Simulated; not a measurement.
Worked example: self-consistent single point of HgF (I4/mmm, 4 atoms in the cell) in the unnamed code.

Method: PBEsol with spin-orbit coupling, PAW files made with PBE (plane waves; the unnamed code).

```yaml
crystal:
  lattice:
    - [-1.79874, 1.79874, 5.42997]
    - [1.79874, -1.79874, 5.42997]
    - [1.79874, 1.79874, -5.42997]
  atoms:
    - { symbol: Hg, position: [0.88452, 0.88452, 0.00000] }
    - { symbol: Hg, position: [0.11548, 0.11548, 0.00000] }
    - { symbol: F, position: [0.68815, 0.68815, 0.00000] }
    - { symbol: F, position: [0.31185, 0.31185, 0.00000] }
```

Reference input (self-consistent single point, DFT, PBEsol, plane waves, PAW files made with PBE): kpoints.mp_grid.grid = 9 9 9; hamiltonian.xc = pbesol; hamiltonian.pseudopotentials = {kind: paw} (an earlier, softer set of the program's PAW files); scf.occupations.method = fixed. This run's input differs from it in these lines:

Unnamed-code input:
```diff
@@ -17,3 +17,6 @@
     paw: { folder: ./paw }
-    kind: paw
+    kind: paw_fr
+magnetization:
+  noncollinear: true
+  spin_orbit: true
 scf:
```

Log, with long lists cut:

```
SCF iter   1: F=—  HF=-29032.310181 eV  |F-HF|=—  |Δ(HF+E_count)|=         —  Δρ=2.89e-1  dr2=6.95e1  dr2_m=0.00e0 (ungated)  ethr=3.10e-3  |M|=0.00e0 ∫|m|=0.00e0 μB  |m|>n=0.0e0 m-floor=0.0e0 τ_xc=0.0e0  β_m=0.30  ⟨swp⟩=5.4  Hψ=10251  notcnv=0  defer=572
all-band conjugate gradients solve this SCF's bands
   [... lines left out ...]
SCF iter   9: F=—  HF=-29019.712171 eV  |F-HF|=—  |Δ(HF+E_count)|=   1.04e-6  Δρ=1.70e-5  dr2=2.99e-7  dr2_m=0.00e0 (ungated)  ethr=4.92e-9  |M|=0.00e0 ∫|m|=0.00e0 μB  |m|>n=0.0e0 m-floor=0.0e0 τ_xc=0.0e0  β_m=0.99  ⟨swp⟩=2.0  Hψ=3513  notcnv=0  defer=552
SCF iter  10: F=-29019.712171 eV  HF=-29019.712171 eV  |F-HF|=3.29e-8  |Δ(HF+E_count)|=   3.71e-7  Δρ=6.00e-6  dr2=2.54e-8  dr2_m=0.00e0 (ungated)  ethr=1.85e-10  |M|=0.00e0 ∫|m|=0.00e0 μB  |m|>n=0.0e0 m-floor=0.0e0 τ_xc=0.0e0  ⟨swp⟩=12.3  Hψ=12718  notcnv=0
SCF 1 converged in 10 iterations: F = -29019.712171 eV  dr2 = 2.54e-8
Magnetization: |M| = 0.0000 μB,  M = (+0.0000, +0.0000, +0.0000) μB
Absolute magnetization: 0.0000 μB (∫|m|)
  site 0: m = (+0.0000, +0.0000, +0.0000) μB, |m| = 0.0000 μB  (R = 0.88 Å)
  site 1: m = (+0.0000, +0.0000, +0.0000) μB, |m| = 0.0000 μB  (R = 0.88 Å)
  site 2: m = (+0.0000, +0.0000, +0.0000) μB, |m| = 0.0000 μB  (R = 0.88 Å)
  site 3: m = (+0.0000, +0.0000, +0.0000) μB, |m| = 0.0000 μB  (R = 0.88 Å)
Free energy (F): -29019.712171 eV
Internal energy: -29019.712171 eV  (E = F + TS)
E sigma→0 (E₀):  -29019.712171 eV
Fermi energy:    8.565292 eV
--- Forces (eV/Å), atoms counted from 1 ---
  atom   1  Hg    -0.00000000    -0.00000000     0.00161611
  atom   2  Hg    -0.00000000     0.00000000    -0.00161611
  atom   3  F     -0.00000000    -0.00000000     0.02741062
  atom   4  F      0.00000000     0.00000000    -0.02741062
--- Stress (GPa, compression-positive) ---
        1.718665       0.000000      -0.000000
        0.000000       1.718665      -0.000000
        0.000000       0.000000       1.942463
  P = ⅓ Tr σ = 1.7933 GPa (17.933 kbar)
  The stress holds the Pulay correction. Without it, at fixed plane waves, as pw.x and ABINIT print it: P = 1.5006 GPa
```

The run converged in 10 iterations. Against the reference run the pressure goes from 2.30 to 1.79 GPa, the largest force goes from 0.056 to 0.027 eV/Å and the gap on the mesh goes from 1.592 to 1.604 eV. The full log also holds: “WARN: iter 1: σ=0 fill of 54 bands saw a band overlap (occupied 11.7959 eV > unoccupied 11.4731 eV) — on an unconverged iterate often a transient of an (band_overlap_at_count)”.

The starting cell comes from a database of computed structures (which also holds hypothetical and non-ambient phases and stackings), without a prior relaxation at this level. Its lattice was rescaled by a random factor within 2.5 % of one. The unnamed code's pressure includes its estimate of the finite-basis (Pulay) stress.

Cost on one core of a shared machine: roughly 30 s.
